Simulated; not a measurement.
**What uniaxial strain ε_xx = −3.00 % does to Mg**

Base system: Mg in the hcp (Mg type) structure (space group P6_3/mmc, No. 194; a = 3.195 Å, c = 5.197 Å; relaxed with 0.1 eV smearing). Axes: x lies along a and z along c of the hexagonal cell.

Perturbation: uniaxial strain ε_xx = −3.00 %, all other strain components held at zero; the atoms relax in the strained cell.

Computed with an electronic-structure code, PBE, PAW, cutoff 420 eV, scalar-relativistic without spin-orbit coupling. k-mesh 21×21×11 (Γ-centred); smearing 0.1 eV (Fermi–Dirac).

- Volume per atom: 22.28 Å³ (base 22.97 Å³)
- Space group: Cmcm (No. 63) (base P6_3/mmc (No. 194))
- Energy relative to the base (free energy F): +4.6 meV/atom
- Pressure (mean of the normal stresses, compression positive): 1.2 GPa (base 0.0 GPa)
- Band gap: zero (base zero)
- Largest internal atomic displacement: 0.017 Å
- Stress (xx, yy, zz, yz, xz, xy; compression positive): (2.2, 0.8, 0.6, 0.0, 0.0, 0.0) GPa

Final structure:

```yaml
crystal:
  lattice:
    - [3.09936, 0.00000, 0.00000]
    - [-1.54968, 2.76714, 0.00000]
    - [0.00000, 0.00000, 5.19658]
  atoms:
    - { symbol: Mg, position: [0.66356, 0.32711, 0.75000] }
    - { symbol: Mg, position: [0.33644, 0.67289, 0.25000] }
```

No phonon test of stability was made.
